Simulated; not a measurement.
The reference is HgSe in the zinc blende structure (space group F-43m, No. 216).

```
CELL_PARAMETERS angstrom
      0.00000     3.09174     3.09174
      3.09174     0.00000     3.09174
      3.09174     3.09174     0.00000
ATOMIC_POSITIONS crystal
  Se 0.25000 0.25000 0.25000
  Hg 0.00000 0.00000 0.00000
```

Cartesian axes are those of the cell as printed.

The values are results of Kohn–Sham DFT with the r2SCAN functional, run with PAW and 500 eV plane waves, no spin-orbit coupling, not measurements.

For the base:

```
Item                            Result
-----------------------------  -------
Shortest interatomic distance  2.678 Å
```

One thing is altered: strain tensor (xx, yy, zz, yz, xz, xy) = (+0.08, −2.43, −1.90, −0.57, −0.60, −0.15) %; the atoms relax in the strained cell.

Task: How does this affect the shortest interatomic distance and energy relative to the base?

Result: The shortest interatomic distance decreases by 0.040 Å (2.678 Å → 2.638 Å); the energy increases by 9.8 meV/atom.

No phonon test of stability was made. All final runs are without spin polarisation.
